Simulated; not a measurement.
**How the band gap of InGaN2 (P3m1, No. 156, 4 atoms in the cell; start mp-1223660) moves with the method**

No measured value is used here.

| level (code) | value (eV) |
|---|---|
| LDA | 0.35 |
| PBEsol+SOC | 0.31 (direct) |
| r²SCAN+SOC | 0.68 (direct) |
| dielectric-dependent PBEsol hybrid | 1.06 |
| HSE06+SOC | 1.41 (direct) |
| PBE0 | 2.04 |
| r²SCAN0 | 2.28 |

Computed values are for a static lattice. Levels without +SOC have no spin–orbit coupling; where heavier elements are present it shifts gaps, mostly down, and can invert bands.  The dielectric-dependent PBEsol hybrid took an exact-exchange fraction of 0.119 (1/ε∞ as computed). Dielectric-dependent PBEsol hybrid, HSE06+SOC, PBE0, r²SCAN0: the gap is read on the k mesh or supercell of the run alone and can be too large. Values are at the PBEsol cell. Cutoffs and k meshes differ between the levels. The program's density-functional and Hartree–Fock values are scalar-relativistic unless marked +SOC, with PAW data made under PBE.

A start named mp-… is a Materials Project structure, which need not be a measured phase.

The program is a quantum-chemistry and plane-wave code.
